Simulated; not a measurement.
Nb on the Si site (Nb_Si) in alpha quartz (start: the Si site; 72-site cell, 2×2×2 Γ-centred sampling). Method: PBE, PAW (plane waves to 420 eV). Total energies of the localised charge states, counted from that of charge +1, and their image corrections (point charge with alignment); the host's valence-band maximum lies at 1.990 eV on the cells' energy zero and its gap is 5.68 eV.

```
charge         moment (μB)  E − E(first) (eV)  correction (eV)
------  ------------------  -----------------  ---------------
+1      not spin-polarised              0.000            0.629
0                      1.0              6.476            0.000
−1      not spin-polarised             13.399            0.045
```

Task: Derive the transition levels above the valence-band maximum and say which of them are thermodynamic.

Result: A level is the Fermi energy at which two charges have equal formation energy: ε(q/q′) = [E(q′) + corr(q′) − E(q) − corr(q)] / (q − q′) − E_VBM.
ε(+1/0) = [(6.476 + 0.000) − (0.000 + 0.629)] / 1 − 1.990 = 3.86 eV
ε(0/−1) = [(13.399 + 0.045) − (6.476 + 0.000)] / 1 − 1.990 = 4.98 eV
Thermodynamic levels at least 0.1 eV inside the gap: (+1/0) at 3.86 eV; (0/−1) at 4.98 eV. They hold to tenths of an eV in this cell. Only the charges listed were compared. At charge +2 the carrier sat in host band states, shallow at most. The geometries come from one start. Flagged in the runs: a doubtful potential alignment, a host whose relaxation on this sampling wasn't shown to rest, a strain field that reaches the edge of the cell.
